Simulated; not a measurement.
## Nb2AlC, element substitutions

Base system: Nb₂AlC (space group P6_3/mmc, No. 194; a = 3.0928 Å, c = 13.8472 Å; a cell from a computed database, its experimental status unchecked).

Each row replaces one element on all its sites; cell and atoms are relaxed.

All numbers come from PBEsol (PAW, no spin-orbit coupling).

| change | c/a ratio | volume per atom |
|---|---|---|
| base | 4.477 | 14.34 Å³ |
| Nb → Si | ___ | ___ |
| Nb → Mo | 4.477 | 13.02 Å³ |
| C → Pb | 6.125 | 18.99 Å³ |

Problem. Complete the table.

Solution. 
- Nb → Si, c/a ratio: 4.364
- Nb → Si, volume per atom: 11.83 Å³

No phonon test of stability was made. As relaxed here, AlSi2C, AlMo2C and Nb2AlPb are hypothetical phases, not in the database extracts checked. The final runs are not spin-polarised. Nb2AlPb changed shape or symmetry markedly on relaxing and may have left the parent's structure type. Nb2AlPb has a high density of states at the Fermi level and may be magnetic at this level.
